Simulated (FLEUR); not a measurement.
The end of a FLEUR log for Cu (Fm-3m, 1 atom in the cell) (DFT, PBE, all-electron FLAPW (FLEUR), scalar-relativistic valence):

```
 Iteration:     1   Distance:      34.51417538 me/bohr^3
 Iteration:     2   Distance:      27.23293278 me/bohr^3
 Iteration:     3   Distance:      12.21089614 me/bohr^3
 Iteration:     4   Distance:      26.76798948 me/bohr^3
 Iteration:     5   Distance:      11.85120827 me/bohr^3
   [... 3 lines left out ...]
 Iteration:     9   Distance:      12.05276071 me/bohr^3
 Iteration:    10   Distance:      13.63002390 me/bohr^3
 Iteration:    11   Distance:      13.64687032 me/bohr^3
 Iteration:    12   Distance:      14.40193079 me/bohr^3
 Instability in determination of fermi-level,
 doubled temperature broading to continue
   [... lines left out ...]
 Instability in determination of fermi-level,
 doubled temperature broading to continue
 Instability in determination of fermi-level,
 doubled temperature broading to continue
 Instability in determination of fermi-level,
 doubled temperature broading to continue
 Instability in determination of fermi-level,
 doubled temperature broading to continue
 Instability in determination of fermi-level,
 doubled temperature broading to continue
 Instability in determination of fermi-level,
 doubled temperature broading to continue
 Instability in determination of fermi-level,
 doubled temperature broading to continue
**************FLEUR-Error*****************
Error message: Determination of fermi-level did not converge
Error occurred in subroutine: ef_newton
Hint: change temp. broad., set gauss = T, or use finer k mesh
Error from PE:0/1
 Last known location:
```

Main settings of its input:

* **Kmax**: 3.6 1/bohr
* **GmaxXC**: 14.4 1/bohr
* **xcFunctional**: pbe
* **jspins**: 1
* **l_soc**: F
* **mode**: hist
* **fermiSmearingEnergy**: 0.00499791 Htr
* **mesh (inpgen div1-3)**: 2 2 2
* **inpgen gamma flag**: true
* **Gmax**: 14.4 1/bohr
* **numbands**: 0
* **maxIterBroyd**: 15

Task: What can be behind this stop?

Result: The search for the Fermi level failed, and the density had not settled before it. The likely cause is the k-mesh: 2 × 2 × 2 leaves only 3 k-points, far too few for a metal like copper, so that occupations can jump from one iteration to the next. The first remedy is a finer k-mesh; a wider smearing can also help. A higher limit on iterations would not, since the run stopped at iteration 12 of 100 allowed.

The starting cell comes from a database of computed structures (which also holds hypothetical and non-ambient phases and stackings), without a prior relaxation at this level. Its lattice was rescaled by a random factor within 2.5 % of one. Values depend on the basis (sphere radii, cutoffs, local orbitals), which need not be converged.
